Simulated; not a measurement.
Cubic perovskite BaZrO3, treated with r²SCAN (PAW).

Run with plane-wave cutoff 560 eV, 8×8×8 k mesh, Fermi–Dirac smearing 0.01 eV, scalar-relativistic PAW data made under PBE.

Computed points:

```csv
V (Å³/atom),E − E_lowest (meV/atom),P (GPa)
13.979,30.49,11.57
14.276,13.06,7.29
14.574,3.15,3.45
14.871,0.00,0.00
15.168,2.91,-3.10
15.466,11.30,-5.88
15.763,24.57,-8.38
```

Q: Estimate the bulk modulus from the pressures at 14.574 and 15.168 Å³/atom, and compare it with a fit to all energies.

A: B = −V dP/dV. Between V = 14.574 and 15.168 Å³/atom, dP/dV = (-3.10 − (3.45))/(15.168 − 14.574) = -11.0 GPa per Å³/atom; at the midpoint 14.871 Å³/atom this gives B ≈ 164 GPa. The third-order Birch–Murnaghan fit gives V0 = 14.871 Å³/atom, B0 = 163 GPa, B′ = 4.4, which lies within 1 % of that estimate.

Measured, for comparison: bulk modulus 189 GPa (temperature not stated, not corrected to a static lattice; as tabulated in Sepliarsky et al. (2023), arXiv:2212.03924); equilibrium volume per atom 14.72 Å³/atom (temperature not stated, not corrected to a static lattice; as tabulated in Evaestov et al. (2010), arXiv:1010.1170). Computed (rounded) less measured: bulk modulus -14 %, equilibrium volume per atom +1.0 %. Measured bulk moduli of BaZrO3 scatter widely between experiments, so the first difference can't be read as the functional's error.

Spin–orbit coupling is not included.

The computed numbers hold no vibrational or temperature effects.

The program is a code for electronic structure.
